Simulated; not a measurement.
Electronic density of states of amorphous Al₂₈O₄₂Cu₂, density 3.28 g/cm³, on a 2×2×2 Γ-centred mesh with a Gaussian width of 0.1 eV; energies count from the Fermi level, whose place inside the gap is arbitrary. Cell and mesh are small, so fine structure isn't converged. Calculation: PBE, scalar-relativistic without spin-orbit coupling (plane waves to 420 eV, PAW). Sampling: a 2×2×2 Γ-centred mesh; Fermi-Dirac width 0.02 eV; no spin polarisation.

Preparation: random packing, a CHGNet melt and quench, and a DFT relaxation. O atoms were pushed apart under 1.9 Å during the dynamics, to hinder bonds among them. The hot cell started wider than the set density and was brought back towards it in steps. It is the lowest in DFT energy of 2 quenches. It is a model cell: composition and starting density were chosen by hand, and all elements were melted together. No dispersion term was used. Its density started from a set value of 3.28 and ended at 3.28 g/cm³. Cooling (nominally 340 K/ps over its main leg) ran many orders faster than in experiment, which tends to leave more defects and strain. A cell of this size samples the disorder only roughly. The volume was free in the relaxation, at fixed shape. Stress components on the final sampling reach 1.7 GPa. On a 2×2×2 Γ-centred mesh force components of up to 0.40 eV/Å stay, since the relaxation ran on the zone centre alone.

(E - EF (eV), states/(eV atom)): (-12.00, 0.00); (-11.90, 0.00); (-11.80, 0.00); (-11.70, 0.00); (-11.60, 0.00); (-11.50, 0.00); (-11.40, 0.00); (-11.30, 0.00); (-11.20, 0.00); (-11.10, 0.00); (-11.00, 0.00); (-10.90, 0.00); (-10.80, 0.00); (-10.70, 0.00); (-10.60, 0.00); (-10.50, 0.00); (-10.40, 0.00); (-10.30, 0.01); (-10.20, 0.06); (-10.10, 0.13); (-10.00, 0.12); (-9.90, 0.17); (-9.80, 0.21); (-9.70, 0.27); (-9.60, 0.37); (-9.50, 0.43); (-9.40, 0.41); (-9.30, 0.35); (-9.20, 0.37); (-9.10, 0.38); (-9.00, 0.39); (-8.90, 0.43); (-8.80, 0.40); (-8.70, 0.37); (-8.60, 0.39); (-8.50, 0.42); (-8.40, 0.40); (-8.30, 0.40); (-8.20, 0.50); (-8.10, 0.54); (-8.00, 0.55); (-7.90, 0.51); (-7.80, 0.44); (-7.70, 0.47); (-7.60, 0.53); (-7.50, 0.52); (-7.40, 0.53); (-7.30, 0.60); (-7.20, 0.56); (-7.10, 0.57); (-7.00, 0.56); (-6.90, 0.57); (-6.80, 0.59); (-6.70, 0.63); (-6.60, 0.64); (-6.50, 0.62); (-6.40, 0.64); (-6.30, 0.69); (-6.20, 0.71); (-6.10, 0.68); (-6.00, 0.69); (-5.90, 0.73); (-5.80, 0.74); (-5.70, 0.74); (-5.60, 0.71); (-5.50, 0.64); (-5.40, 0.62); (-5.30, 0.64); (-5.20, 0.69); (-5.10, 0.73); (-5.00, 0.68); (-4.90, 0.68); (-4.80, 0.73); (-4.70, 0.67); (-4.60, 0.69); (-4.50, 0.72); (-4.40, 0.71); (-4.30, 0.69); (-4.20, 0.58); (-4.10, 0.50); (-4.00, 0.44); (-3.90, 0.43); (-3.80, 0.41); (-3.70, 0.25); (-3.60, 0.17); (-3.50, 0.14); (-3.40, 0.13); (-3.30, 0.10); (-3.20, 0.14); (-3.10, 0.06); (-3.00, 0.00); (-2.90, 0.00); (-2.80, 0.00); (-2.70, 0.00); (-2.60, 0.00); (-2.50, 0.03); (-2.40, 0.15); (-2.30, 0.29); (-2.20, 0.47); (-2.10, 0.38); (-2.00, 0.32); (-1.90, 0.40); (-1.80, 0.31); (-1.70, 0.14); (-1.60, 0.11); (-1.50, 0.14); (-1.40, 0.04); (-1.30, 0.00); (-1.20, 0.00); (-1.10, 0.00); (-1.00, 0.01); (-0.90, 0.02); (-0.80, 0.06); (-0.70, 0.11); (-0.60, 0.06); (-0.50, 0.01); (-0.40, 0.00); (-0.30, 0.00); (-0.20, 0.00); (-0.10, 0.00); (0.00, 0.00); (0.10, 0.00); (0.20, 0.00); (0.30, 0.00); (0.40, 0.00); (0.50, 0.01); (0.60, 0.02); (0.70, 0.03); (0.80, 0.05); (0.90, 0.03); (1.00, 0.01); (1.10, 0.03); (1.20, 0.06); (1.30, 0.08); (1.40, 0.10); (1.50, 0.11); (1.60, 0.07); (1.70, 0.06); (1.80, 0.08); (1.90, 0.09); (2.00, 0.15); (2.10, 0.13); (2.20, 0.10); (2.30, 0.10); (2.40, 0.13); (2.50, 0.13); (2.60, 0.10); (2.70, 0.12); (2.80, 0.19); (2.90, 0.19); (3.00, 0.18); (3.10, 0.23); (3.20, 0.26); (3.30, 0.20); (3.40, 0.23); (3.50, 0.28); (3.60, 0.31); (3.70, 0.31); (3.80, 0.31); (3.90, 0.31); (4.00, 0.30); (4.10, 0.31); (4.20, 0.38); (4.30, 0.39); (4.40, 0.32); (4.50, 0.30); (4.60, 0.25); (4.70, 0.28); (4.80, 0.35); (4.90, 0.36)

The gap on this mesh is 1.25 eV; the broadening fills part of it in the curve.
